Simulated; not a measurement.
A thermal frame of free sheet of monolayer 1H MoTe2, cell Te40Mo20, with vacuum along z, from MD with PBE, large-core Te at 300 K. These are PBE, large-core Te (plane waves, PAW) values and carry that method's errors.

```
Quantity                                           Value
-----------------  -------------------------------------
plane-wave cutoff                                 420 eV
k-points                                          Γ only
Fermi-Dirac width                               0.050 eV
spin               not polarised; no spin-orbit coupling
```

A check of the k-sampling: on the last frame of the same run a denser mesh moved the PBE, large-core Te forces by 0.013 eV/Å rms and the free energy by 5 meV/atom.

```xyz
60
Lattice="17.7756 0.0000 0.0000 -7.1102 12.3153 0.0000 0.0000 0.0000 16.6158" Properties=species:S:1:pos:R:3 pbc="T T T"
Mo     0.2601     2.1162     8.3510
Te     2.0000     0.8987    10.1411
Te     1.9302     1.0102     6.4570
Mo    -1.4855     5.1389     8.2376
Te     0.1566     4.0319    10.1912
Te     0.2203     4.0660     6.4488
Mo    -3.4050     8.2636     8.2061
Te    -1.6131     7.1325    10.0493
Te    -1.7051     7.1311     6.3704
Mo    -5.2268    11.2596     8.2715
Te    -3.4657    10.3604    10.0850
Te    -3.4582    10.2498     6.4285
Mo     3.7705     2.0289     8.3307
Te     5.4862     1.0048    10.0618
Te     5.5382     0.9692     6.3923
Mo     1.9308     5.0019     8.2520
Te     3.7668     4.0942     9.9873
Te     3.7522     4.0398     6.4142
Mo    -0.0244     8.2003     8.2299
Te     1.7469     7.1333     9.9606
Te     1.8312     7.1690     6.4975
Mo    -1.7496    11.3034     8.2887
Te    -0.0056    10.3073    10.0951
Te     0.0403    10.1557     6.3811
Mo     7.2883     1.9371     8.2473
Te     9.0099     0.9777    10.0494
Te     9.1978     1.0695     6.4196
Mo     5.4725     5.1798     8.2101
Te     7.2305     4.1391    10.0031
Te     7.3993     4.0167     6.4875
Mo     3.6632     8.1618     8.2119
Te     5.3603     7.2222    10.1381
Te     5.4353     7.1149     6.4012
Mo     1.8371    11.2311     8.2294
Te     3.6226    10.3122    10.0985
Te     3.6916    10.2159     6.4257
Mo    10.8822     1.9982     8.3208
Te    12.6728     1.0295    10.0809
Te    12.6422     1.1058     6.5143
Mo     9.0511     5.1817     8.2965
Te    10.7840     4.1307    10.1465
Te    10.7794     4.0719     6.4643
Mo     7.1934     8.1011     8.3154
Te     9.0453     7.2291    10.2736
Te     8.9363     7.1795     6.5056
Mo     5.4597    11.2825     8.2818
Te     7.1719    10.2776    10.1218
Te     7.2580    10.2296     6.5682
Mo    14.5215     2.1244     8.3898
Te    16.2062     1.0408    10.1196
Te    16.1967     1.0883     6.5011
Mo    12.5744     5.0475     8.2905
Te    14.3860     4.3450    10.0182
Te    14.5225     4.0256     6.5665
Mo    10.6454     8.2530     8.2534
Te    12.5672     7.1882     9.9576
Te    12.5343     7.2919     6.5112
Mo     9.0661    11.2662     8.3178
Te    10.8218    10.1592    10.1092
Te    10.6172    10.2940     6.3537
```

**Question.** Give the forces on all atoms (eV/Å), the Kohn-Sham gap at the supercell's Γ point.

**Answer.** 
```
atom              Fx Fy Fz
----  --------------------
Mo1   -0.690 -1.143 -0.605
Te2    -0.192 0.875 -0.249
Te3      0.259 0.134 0.565
Mo4     -0.342 0.106 0.418
Te5     0.447 0.647 -0.218
Te6    0.027 -0.198 -0.456
Mo7     0.386 -0.285 0.959
Te8     -0.686 0.481 0.403
Te9      0.100 0.096 0.096
Mo10  -0.637 -0.391 -0.803
Te11   -0.028 -1.079 0.228
Te12   -0.147 0.470 -0.180
Mo13  -0.295 -0.450 -1.764
Te14     0.324 0.110 0.718
Te15    -0.399 0.169 0.494
Mo16    -0.282 0.577 0.114
Te17    -0.154 0.198 1.005
Te18    -0.036 0.007 0.248
Mo19    0.536 0.434 -0.158
Te20     0.835 0.108 0.258
Te21   0.071 -0.420 -0.240
Mo22   0.951 -0.130 -1.284
Te23   0.516 -0.545 -0.422
Te24     0.037 0.820 0.460
Mo25    0.041 0.708 -0.306
Te26    0.340 -0.191 0.265
Te27   -0.745 -0.842 0.358
Mo28    0.143 -0.517 0.248
Te29    0.052 -0.450 0.122
Te30    -0.862 0.381 0.001
Mo31     0.167 0.587 0.878
Te32   0.089 -0.449 -0.446
Te33    0.117 0.621 -0.066
Mo34    0.304 0.264 -0.234
Te35  -0.048 -0.647 -0.637
Te36    -0.124 0.224 0.267
Mo37    -0.710 1.180 0.063
Te38     0.037 0.000 0.450
Te39    0.688 -0.466 0.201
Mo40    0.523 -0.016 0.524
Te41   0.155 -0.425 -0.320
Te42     0.351 0.057 0.306
Mo43    -0.047 0.602 0.640
Te44  -0.455 -0.313 -1.144
Te45   0.045 -0.151 -0.692
Mo46   -0.377 0.287 -0.086
Te47   0.438 -0.434 -0.334
Te48  -0.259 -0.128 -0.243
Mo49  -1.175 -0.647 -0.585
Te50    0.485 -0.262 0.423
Te51    0.264 -0.337 0.588
Mo52   -0.385 0.984 -1.297
Te53    0.674 -1.292 1.117
Te54   -0.799 0.729 -0.880
Mo55    0.614 -0.103 0.209
Te56    -0.190 0.240 0.250
Te57  -0.352 -0.950 -0.174
Mo58    -0.349 0.584 0.212
Te59    -0.234 0.747 0.082
Te60    0.984 -0.167 0.654
```
- Kohn-Sham gap at the supercell's Γ point: 1.08 eV
